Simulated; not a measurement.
A set of related cells and their band gap.

Cell A: GaN (wurtzite, P6₃mc), 4 atoms in the cell, k-point mesh 12×12×8 on the run's own vectors.
```
GaN
1.0
    3.21864     0.00000     0.00000
   -1.60932     2.78742     0.00000
    0.00000     0.00000     5.24349
Ga N
2 2
Direct
  0.66667   0.33333   0.49912
  0.33333   0.66667   0.99912
  0.66667   0.33333   0.87588
  0.33333   0.66667   0.37588
```

Cell B: GaN (Pm-3n), 12 atoms in the cell; this is a structure built by hand that this text hasn't matched to a measured one, k-point mesh 6×6×6 on the run's own vectors.
```
CELL_PARAMETERS angstrom
      5.57214     0.00000     0.00000
      0.00000     5.57214     0.00000
      0.00000     0.00000     5.57214
ATOMIC_POSITIONS crystal
  Ga 0.25000 0.00000 0.50000
  Ga 0.50000 0.25000 0.00000
  Ga 0.50000 0.75000 0.00000
  Ga 0.75000 0.00000 0.50000
  Ga 0.00000 0.50000 0.75000
  Ga 0.00000 0.50000 0.25000
  N  0.25000 0.50000 0.00000
  N  0.00000 0.25000 0.50000
  N  0.00000 0.75000 0.50000
  N  0.75000 0.50000 0.00000
  N  0.50000 0.00000 0.75000
  N  0.50000 0.00000 0.25000
```

Plane-wave PAW calculations with the program, its PAW set soft_1, cutoff 420 eV, 500 eV for r2SCAN. The structures are at rest with PBE; other levels are single points on them. HSE06 runs on coarser k-point meshes, which give the PBE gaps of the finer ones within 0.03 eV. Neutral cells; Fermi-Dirac smearing of at most 0.05 eV in the solids, energies taken to zero width. The lattices are those relaxed with PBE, so at other levels the solids can be strained, which adds to the spread. Cells are local rest points, mostly with their start's symmetry. Spin-orbit coupling is left out. A dispersion term ran beside these levels; it doesn't touch the electrons. Gaps are highest filled to lowest empty Kohn-Sham level on the run's k-point mesh, states of defects and surfaces included; edges off the mesh make the true gap smaller, and under 0.08 eV counts as none.

Problem. Give the band gap (eV) at the level PBE, cell by cell.

Solution. 
```json
[
 {"system": "A", "PBE": "1.71 (direct)"},
 {"system": "B", "PBE": "1.50 (direct)"}
]
```

With PBE the value of A exceeds that of B by 0.21 eV.

Problem. Does the picture change with the functional?

Solution. 
```tsv
cell	r2SCAN	HSE06
A	2.12 (direct)	2.94
B	1.74 (direct)	2.65
```

With r2SCAN the value of A exceeds that of B by 0.38 eV. With HSE06 the value of A exceeds that of B by 0.29 eV.
